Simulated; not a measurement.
## What Pd on a Pb site, symmetric start (arrangement A) does to Pb

Base system: a 12-atom supercell of Pb in the fcc (Cu type) structure (space group Fm-3m, No. 225; a = 4.991 Å) at its relaxed geometry.

One thing is altered: a neutral Pd on a Pb site, symmetric start (arrangement A), atoms relaxed at fixed cell.

Computed with r2SCAN, no spin-orbit coupling. Settings: 6×4×6 k-points, 0.05 eV Fermi–Dirac smearing.

The energy gained by relaxation amounts to 0.29 eV and the mean distance from the defect site to its nearest host atoms shrinks by 0.34 bohr (6.67 bohr → 6.33 bohr).

Final structure:

```
PdPb11
1.0
    0.00000     4.99091     4.99091
    4.99091    -4.99091     4.99091
    4.99091     4.99091     0.00000
Pd Pb
1 11
Direct
  0.00000   0.00000   0.00000
  0.00000   0.00000   0.50000
  0.15728   0.30441   0.15728
  0.15728   0.30441   0.68543
  0.33333   0.65200   0.33333
  0.31457   0.69559   0.84272
  0.50000   0.00000   0.00000
  0.50000   0.00000   0.50000
  0.68543   0.30441   0.15728
  0.66667   0.34800   0.66667
  0.84272   0.69559   0.31457
  0.84272   0.69559   0.84272
```

The cell is small, so the values are those of an ordered compound at a high defect concentration; dilute-limit values will differ. The defect started on the symmetric site and kept its symmetry, so it may sit on a saddle. The final runs are not spin-polarised. The defect cell is not spin-polarised.
